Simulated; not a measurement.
# Several settings converged on the (001) slab of SrTe (cut from a parent of space group no. 225; 8 atoms in the cell)

```yaml
crystal:
  lattice:
    - [4.72346, 0.00000, 0.00000]
    - [-4.72346, 4.72346, 0.00000]
    - [0.00000, 0.00000, 24.01989]
  atoms:
    - { symbol: Sr, position: [0.00000, 0.00000, 0.43048] }
    - { symbol: Sr, position: [0.00000, 0.50000, 0.29142] }
    - { symbol: Sr, position: [0.00000, 0.00000, 0.70857] }
    - { symbol: Sr, position: [0.00000, 0.50000, 0.56952] }
    - { symbol: Te, position: [0.00000, 0.50000, 0.43048] }
    - { symbol: Te, position: [0.00000, 0.00000, 0.29142] }
    - { symbol: Te, position: [0.00000, 0.50000, 0.70857] }
    - { symbol: Te, position: [0.00000, 0.00000, 0.56952] }
```

Base method: PBE (plane waves, PAW).

Base settings: basis.ecutwfc = 420 eV; kpoints.mp_grid.grid = 5 5 1; hamiltonian.xc = pbe; hamiltonian.pseudopotentials = {kind: paw} (the program's default PAW files); scf.occupations.method = fermi_dirac; scf.occupations.width = 0.05 eV.

The count of work is k-points × plane waves × bands × iterations; it is no time. Core times come from one kind of shared machine, to one figure; runs under 30 s give none.

**The k-point mesh**

Only quantities that move along the ladder and can be compared are tabulated.

```csv
kpoints.mp_grid.grid,free energy less the last step's (meV/atom),largest difference of a force vector from the last step's (eV/Å),gap on the mesh (eV),count of work / last,core time / last (rough)
2 2 1,116.13,0.101,1.855,0.055,–
3 3 1,13.95,0.012,1.888,0.047,–
4 4 1,2.77,0.004,1.893,0.11,–
5 5 1,0.66,0.001,1.895,0.11,–
6 6 1,0.18,0.000,1.895,0.18,–
7 7 1,0.05,0.000,1.895,0.18,–
8 8 1,0.02,0.000,1.895,0.27,–
10 10 1,0.00,0.000,1.895,0.38,0.4
12 12 1,0.00,0.000,1.895,0.51,0.5
13 13 1,0.00,0.000,1.895,0.51,0.5
16 16 1,0.00,0.000,1.895,0.82,0.8
18 18 1,0.00,0.000,1.895,1.0,1
```

Coarsest kpoints.mp_grid.grid that holds the forces within 0.005 eV/Å of the last step, with all finer ones: 4 4 1, at 0.11 of the last step's count of work; the step before is off by 0.012 eV/Å.

Coarsest kpoints.mp_grid.grid that holds the free energy within 2 meV/atom of the last step, with all finer ones: 5 5 1, at 0.11 of the last step's count of work; the step before is off by 2.8 meV/atom.

**The depth of the slab**

On a (001) slab of SrTe (cut from a parent of space group no. 225; 4 atoms in the cell), and deeper slabs.

The mesh stays at the base's, so the ladder's end is converged at best in this setting alone.

Only quantities that move along the ladder and can be compared are tabulated.

| atoms | gap on the mesh (eV) | count of work / last |
|---|---|---|
| 4 | 2.088 | 0.081 |
| 8 | 1.895 | 0.22 |
| 12 | 1.827 | 0.42 |
| 16 | 1.796 | 0.68 |
| 20 | 1.780 | 1.0 |

Smallest size that holds the gap on the mesh within 0.1 eV of the last step, with all finer ones: 12, at 0.42 of the last step's count of work; the step before is off by 0.12 eV.

On the base run: the starting cell has typed, rounded lattice constants, without a prior relaxation at this level. The slab is cut from that crystal, and its faces are unrelaxed. Its lattice was rescaled by up to half a per cent. Spin-orbit coupling is off. Spin polarisation is off, though cut faces can carry moments; a gap of a slab can lie between surface states.

Keys are those of the program.
